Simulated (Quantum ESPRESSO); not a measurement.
# Sensitivity of a calculation on TiSO₆ (Pnma, 32 atoms in the cell) to its settings

```xyz
32
Lattice="9.9456 0.0000 0.0000 0.0000 5.2534 0.0000 0.0000 0.0000 8.7914" Properties=species:S:1:pos:R:3 pbc="T T T"
Ti     6.2189     1.3133     4.7679
Ti     3.7267     3.9400     4.0235
Ti     8.6996     3.9400     0.3722
Ti     1.2461     1.3133     8.4191
S      1.7017     1.3133     2.9257
S      8.2439     3.9400     5.8657
S      3.2711     3.9400     7.3214
S      6.6745     1.3133     1.4700
O      4.9728     0.0000     4.3957
O      0.0000     0.0000     0.0000
O      0.0000     2.6267     0.0000
O      4.9728     2.6267     4.3957
O      0.2714     1.3133     3.1515
O      9.6742     3.9400     5.6398
O      4.7014     3.9400     7.5472
O      5.2442     1.3133     1.2442
O      7.0322     1.3133     2.9101
O      2.9135     3.9400     5.8812
O      7.8863     3.9400     7.3058
O      2.0593     1.3133     1.4856
O      7.6150     2.7364     5.2537
O      2.3307     2.5170     3.5376
O      7.3035     2.5170     0.8580
O      2.6422     2.7364     7.9333
O      2.6422     5.1437     7.9333
O      7.3035     0.1097     0.8580
O      2.3307     0.1097     3.5376
O      7.6150     5.1437     5.2537
O      0.8267     1.3133     6.5655
O      9.1190     3.9400     2.2259
O      4.1461     3.9400     2.1698
O      5.7995     1.3133     6.6216
```

Base run A: PBEsol, PseudoDojo standard norm-conserving (PBESOL) pseudopotentials (Quantum ESPRESSO), self-consistent single point.

Its settings: ecutwfc = 85 Ry; occupations = smearing; smearing = gaussian; degauss = 0.0073499 Ry; potentials = {Ti: Ti.upf, S: S.upf, O: O.upf}; K_POINTS = automatic 2 4 2 1 1 1; conv_thr = 1e-10 Ry; mixing_beta = 0.4.

The starting cell comes from a database of computed structures (which also holds hypothetical and non-ambient phases and stackings), without a prior relaxation at this level. It has the framework of titanyl sulfate monohydrate, TiOSO₄·H₂O, but lacks the hydrogen atoms, so it is a hypothetical, electron-poor cell and not the real hydrate. Its lattice was rescaled by a random factor within 2.5 % of one. Spin polarisation is off, so a magnetic state, if there is one, cannot be reached. In the base run, forces exceed 1 eV/Å.

ΔF is the free energy per atom less that of run A. A dash stands where there is no value to compare (another energy zero or no entropy term, no result, no spin, no clean gap, or a mesh too coarse for one). Total energies depend on the potentials, the functional and any Hubbard or dispersion term, so they are compared only between runs that share all of them.

Runs:
- B: ecutrho: default → 340 Ry
- C: nbnd: default → 124
- D: smearing: gaussian → marzari-vanderbilt; degauss: 0.0073499 Ry → 0.02205 Ry
- E: lattice scaled by 1.03; ecutwfc: 85 Ry → 51 Ry
- F: input_dft: default → rpbe; vdw_corr: default → grimme-d3; dftd3_version: default → 3; dftd3_threebody: default → false; potentials: PseudoDojo standard norm-conserving (PBE) [RPBE-D3(0)]
- G: conv_thr: 1e-10 Ry → 0.0001 Ry

```tsv
run	ΔF (meV/atom)	pressure (GPa)	largest force (eV/Å)
A	0.00	-2.83	1.988
B	0.00	-2.83	1.988
C	0.00	-2.83	1.988
D	4.8	-2.92	1.912
E	507.1	-35.76	2.753
F	–	0.72	1.987
G	0.01	-2.80	1.986
```

Run E against A: The free energy rises by 507 meV/atom, the pressure goes from -2.83 to -35.76 GPa and the largest force goes from 1.988 to 2.753 eV/Å. Two changes act at once here: 51 Ry is too low a cutoff for these potentials, and much of the shift in energy and pressure is an artefact of the incomplete basis, not the response to the stretch.

Run F against A: The pressure goes from -2.83 to 0.72 GPa and the largest force hardly changes (1.988 to 1.987 eV/Å).

Run D against A: The free energy rises by 4.8 meV/atom, the pressure hardly changes (-2.83 to -2.92 GPa) and the largest force goes from 1.988 to 1.912 eV/Å.
